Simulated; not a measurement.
## Step by step: surface energy of the Fe(100) slab, the mean of its two faces

We look at the surface energy of the Fe(100) slab, the mean of its two faces. Reaction: 11 Fe (bcc) → cell A.

A: a slab of Fe (bcc, Im-3m) cut along (100), 11 atoms, square cell of 2.83 Å (8.0 Å²), symmetry P4/mmm within 0.02 Å, 14.2 Å thick under 16 Å of vacuum, in-plane vectors held at the crystal's; planes from bottom to top: Fe × 11; all atoms within 0.5 Å of the crystal's sites, in a cell too small to show a reconstruction; spin state with PBE: parallel moments, net moment 26.1 μB a cell.

Setting: static, neutral cells (PAW) whose structures rest at the PBE level. The program runs with its default PAW set. A dispersion term (D3(BJ), or D4 for r2SCAN) was computed beside these levels and is taken off wherever the name lacks it. Spin states are those reached from the starting moments, not proven ground states.

Total energies of the cells in eV, at zero smearing width. They compare only within one column; the weights balance every element.

```tsv
cell	atoms	weight	PBE
A: Fe(100) slab	11	+1	-49282.75399
Fe (bcc)	1	−11	-4480.48562
```

PBE: (-49282.75399) − 11 × (-4480.48562) = 2.5878 eV; dividing by 2 × 8.019 Å² and converting at 16.022 J/m² per eV/Å² gives 2.59 J/m².
